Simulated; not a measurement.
LiCl (rock salt), {111} plane, cut in the gap of 1.49 Å between Cl and Li layers, slip along 1/2<112>. One fault in a tilted cell, atoms relaxed along the normal alone, height held. The relaxation kept the symmetry of its start, so a lower minimum of less symmetry isn't excluded. Γ-centred 8×8×2 mesh, Fermi-Dirac smearing of 0.05 eV. On the geometry relaxed with PBE (plane waves, PAW), PBE's highest fault energy of the shifts 1/6, 1/3, 1/2 and 2/3 is 0.34 J/m². Scalar-relativistic, no spin-orbit coupling.

**Question.** What does r2SCAN give on the same geometry, and which way does PBE differ? What does the single point cost against one with a GGA (PBEsol)?

**Answer.** 0.38 J/m²: PBE lies below it by 10 %. The others differ from it by -22 % (LDA), -9 % (PBEsol). A single point costs roughly 2 times PBEsol's, with plane waves to 500 eV against 420 eV, so part of the ratio is the larger basis. r2SCAN is a yardstick, not the exact value, and runs at PBE's lattice, where the bulk stands at -3.5 GPa in LDA, -1.6 GPa in PBEsol, -0.7 GPa in r2SCAN.
